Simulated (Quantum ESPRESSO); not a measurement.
# Relaxation of cell and atoms of LiH (Fm-3m, 2 atoms in the cell) at several settings

```
LiH
1.0
   -2.02871     0.00000     2.02871
    0.00000     2.02871     2.02871
   -2.02871     2.02871     0.00000
Li H
1 1
Direct
  0.00000   0.00000   0.00000
  0.50000   0.50000   0.50000
```

Base: PBEsol, SSSP 1.1.2 efficiency (PBE) pseudopotentials in Quantum ESPRESSO. Its settings: ecutwfc = 55 Ry; ecutrho = 440 Ry; occupations = fixed; input_dft = pbesol; potentials = {Li: li_pbe_v1.4.uspp.F.UPF, H: H.pbe-rrkjus_psl.1.0.0.UPF}; K_POINTS = automatic 14 14 14 1 1 1; nbnd = 6; conv_thr = 1e-10 Ry; mixing_beta = 0.3. Starting volume 8.35 Å³ per atom.

Each line gives the change from the base single point and the result:

- calculation: scf → vc-relax; tprnfor: true → default; tstress: true → default; ecutwfc: 55 Ry → 77 Ry; ecutrho: 440 Ry → 616 Ry: pressure 0.01 GPa; final cell a = 2.8150 Å, b = 2.8150 Å, c = 2.8150 Å, α = 60.00°, β = 60.00°, γ = 60.00°; final volume per atom 7.89 Å³; relaxation steps 4; free energy against the base single point -3.0 meV/atom.
- calculation: scf → vc-relax; tprnfor: true → default; tstress: true → default; vdw_corr: default → grimme-d3; dftd3_version: default → 4; dftd3_threebody: default → false [DFT, PBEsol-D3(BJ), plane waves, SSSP 1.1.2 efficiency (PBE) pseudopotentials]: pressure -0.02 GPa; final cell a = b = c = 2.743 Å, α = β = γ = 60.00°; final volume per atom 7.29 Å³; relaxation steps 5.
- calculation: scf → vc-relax; tprnfor: true → default; tstress: true → default; press: default → 100 kbar: pressure 9.98 GPa; final cell a = b = c = 2.638 Å, α = β = γ = 60.00°; final volume per atom 6.49 Å³; relaxation steps 5; free energy against the base single point 35.1 meV/atom.

The starting cell comes from a database of computed structures (which also holds hypothetical and non-ambient phases and stackings), without a prior relaxation at this level. Its lattice was rescaled by a random factor within 2.5 % of one.
